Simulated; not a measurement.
A structure of (Al,Si)(N,C) alloy cell Al17CN17Si (wurtzite start) off equilibrium:

```
CELL_PARAMETERS angstrom
      9.38502     0.00005     0.00001
     -4.69246     8.12752    -0.00014
      0.00001    -0.00016    10.04540
ATOMIC_POSITIONS crystal
  Si 0.11026 0.22136 0.99893
  Al 0.11280 0.22421 0.49946
  Al 0.10925 0.55515 0.00040
  Al 0.11139 0.55384 0.49813
  Al 0.10949 0.88800 0.00015
  Al 0.11066 0.88950 0.49849
  Al 0.44393 0.22347 0.00022
  Al 0.44615 0.22368 0.49966
  Al 0.44504 0.55475 0.99508
  Al 0.44436 0.55499 0.50024
  Al 0.44298 0.88790 0.00018
  Al 0.44672 0.89025 0.49796
  Al 0.78004 0.22426 0.99696
  Al 0.77569 0.22181 0.49828
  Al 0.77906 0.55608 0.00075
  Al 0.77589 0.55481 0.49942
  Al 0.78006 0.88901 0.99798
  Al 0.77673 0.88812 0.49975
  Al 0.22264 0.11084 0.24939
  Al 0.22231 0.11149 0.74811
  Al 0.22266 0.44483 0.24603
  Al 0.22105 0.44342 0.74949
  Al 0.22258 0.77813 0.25014
  Al 0.22238 0.77792 0.74809
  Al 0.55604 0.11142 0.25003
  Si 0.55476 0.11052 0.75166
  Al 0.55536 0.44432 0.24701
  Al 0.55793 0.44581 0.75035
  Al 0.55602 0.77781 0.24681
  Al 0.55640 0.77856 0.75040
  Al 0.88638 0.10968 0.24999
  Al 0.88910 0.11092 0.74413
  Al 0.88818 0.44349 0.25022
  Al 0.88781 0.44509 0.75021
  Al 0.88846 0.77803 0.25010
  Al 0.88863 0.77663 0.74853
  N  0.11322 0.22197 0.17499
  N  0.11092 0.22019 0.69309
  N  0.11082 0.55588 0.18852
  N  0.10723 0.55504 0.69006
  N  0.11176 0.88985 0.18867
  N  0.11301 0.89048 0.68995
  N  0.44330 0.22037 0.18679
  N  0.45028 0.21206 0.69427
  N  0.44382 0.55484 0.18544
  C  0.44400 0.55520 0.69224
  N  0.44408 0.89029 0.18800
  N  0.45130 0.90554 0.69252
  N  0.77557 0.22287 0.18287
  N  0.76268 0.21661 0.69841
  N  0.77862 0.55581 0.18902
  N  0.78077 0.55465 0.68965
  N  0.77804 0.88752 0.18451
  N  0.77989 0.89051 0.69424
  N  0.22692 0.11226 0.43906
  N  0.21604 0.11719 0.94180
  N  0.22347 0.44619 0.43328
  N  0.21251 0.43035 0.94642
  N  0.22331 0.77844 0.44049
  N  0.22214 0.77797 0.93827
  N  0.55218 0.11156 0.43887
  N  0.55471 0.11103 0.92982
  N  0.55613 0.44195 0.43569
  N  0.55678 0.44125 0.94221
  N  0.55255 0.77672 0.43553
  N  0.55692 0.78212 0.94261
  C  0.88942 0.11222 0.44080
  N  0.90179 0.11803 0.94024
  N  0.88821 0.44672 0.44007
  N  0.88921 0.44401 0.93882
  N  0.88909 0.77434 0.43955
  N  0.89014 0.77782 0.93850
```

These are PBE (plane waves to 420 eV, PAW) values and carry that method's errors. Scalar-relativistic, without spin–orbit coupling. Its k-point mesh 2×2×2, Fermi–Dirac width 0.01 eV.

What forces act on the atoms (eV/Å, in the order given), and what is the pressure?


```csv
atom,Fx,Fy,Fz
Si1,-0.030,0.178,-0.026
Al2,-0.182,-0.027,-0.086
Al3,-0.069,-0.113,0.008
Al4,-0.028,-0.070,-0.144
Al5,-0.091,-0.105,-0.044
Al6,-0.006,-0.014,-0.044
Al7,-0.017,0.178,-0.041
Al8,0.075,-0.118,-0.353
Al9,0.159,0.045,-0.114
Al10,-0.122,0.071,-0.243
Al11,0.140,-0.092,-0.042
Al12,0.053,0.059,-0.296
Al13,0.030,0.126,0.024
Al14,0.133,-0.038,-0.240
Al15,-0.069,-0.086,-0.110
Al16,0.152,0.027,-0.136
Al17,-0.060,-0.171,-0.020
Al18,-0.027,0.098,-0.112
Al19,0.061,-0.008,0.006
Al20,-0.228,-0.039,-0.070
Al21,0.018,0.108,0.036
Al22,0.149,-0.066,-0.176
Al23,0.000,-0.031,0.043
Al24,-0.144,-0.025,-0.126
Al25,0.007,0.049,0.023
Si26,-0.040,0.062,-0.281
Al27,0.030,0.029,-0.049
Al28,-0.021,0.168,0.058
Al29,0.064,-0.006,0.019
Al30,0.285,-0.103,0.003
Al31,-0.075,-0.020,0.007
Al32,0.230,-0.113,-0.292
Al33,-0.042,-0.015,-0.007
Al34,-0.092,0.147,-0.078
Al35,-0.073,-0.026,-0.009
Al36,-0.094,0.051,-0.131
N37,-0.153,-0.165,0.161
N38,0.018,0.302,-0.161
N39,-0.086,0.073,0.079
N40,0.277,-0.150,0.102
N41,0.006,-0.082,0.135
N42,-0.014,-0.042,0.124
N43,0.086,-0.044,0.118
N44,-0.086,0.285,0.176
N45,0.057,0.033,0.026
C46,-0.120,-0.043,0.190
N47,-0.045,0.057,0.031
N48,0.162,-0.226,0.167
N49,0.017,-0.111,0.199
N50,0.068,-0.009,-0.071
N51,0.027,0.042,0.072
N52,-0.226,-0.040,0.071
N53,0.033,0.065,0.187
N54,-0.145,-0.218,-0.018
N55,-0.225,0.130,0.137
N56,0.081,-0.069,0.002
N57,0.137,-0.172,0.218
N58,-0.055,0.043,-0.204
N59,-0.011,-0.029,0.163
N60,0.064,0.049,0.089
N61,0.138,0.086,0.082
N62,-0.065,-0.161,0.050
N63,-0.146,0.096,0.266
N64,0.079,0.151,-0.051
N65,0.204,-0.040,0.242
N66,-0.068,0.003,-0.104
C67,0.044,0.040,0.105
N68,0.017,-0.002,0.045
N69,-0.005,-0.161,0.121
N70,-0.014,0.144,0.063
N71,-0.184,0.122,0.138
N72,0.060,-0.063,0.092
```

Pressure: 0.36 GPa.
